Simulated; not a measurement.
**SiC under a change: isotropic strain −0.50 %**

The reference is SiC in the zinc blende structure (space group F-43m, No. 216; a = 4.3569 Å).

Perturbation: every lattice vector is shortened by 0.50 %, atoms relaxed at fixed cell.

Computed with an electronic-structure code, PBEsol, PAW, cutoff 420 eV, no SOC. Settings: 13×13×13 k-points, 0.05 eV Fermi–Dirac smearing.

Volume per atom: 10.18 Å³ (base 10.34 Å³)
Space group: F-43m (No. 216) (base F-43m (No. 216))
Shortest interatomic distance: 1.877 Å (base 1.887 Å)
Energy relative to the base (free energy F): +1.6 meV/atom
Pressure: 3.42 GPa (base -0.01 GPa)
Band gap: 1.23 eV (base 1.24 eV)
Gap character: indirect, Γ → X (base indirect, Γ → X)
Smallest direct gap: 4.47 eV (base 4.45 eV)
Mean gap deformation potential ΔEg/Δln V: +0.9 eV
Width of the top valence band: 4.80 eV (base 4.75 eV)
Electron mass: 0.67 mₑ along k, 0.22 mₑ across (at X)
Hole mass (degenerate bands, along [100]): 0.38, 0.59, 0.59 mₑ (at Γ) (base 0.37, 0.59, 0.59 mₑ (at Γ))

Effective masses come from finite differences of ±0.01 Å⁻¹. Along k means along the line from Γ to the band edge. Stability against distortions was not tested.
